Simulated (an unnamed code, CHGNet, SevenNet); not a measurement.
**Ta5Si3 (I4/mcm, No. 140): properties by level of theory**

```
level (code)         equilibrium lattice constant a (Å)  lattice parameter c (Å)
-------------------  ----------------------------------  -----------------------
CHGNet 0.3.0                                      6.597                   11.800
SevenNet-0                                        6.557                   11.957
SevenNet-l3i5                                     6.562                   11.941
PBE (unnamed code)                                      6.556                   11.932
PBEsol (unnamed code)                                   6.503                   11.816
PBE-D3(BJ) (unnamed code)                               6.495                   11.812
```

The unnamed code's density-functional and Hartree–Fock values are scalar-relativistic unless marked +SOC, with PAW data made under PBE.

The unnamed code is a program for electronic structure.
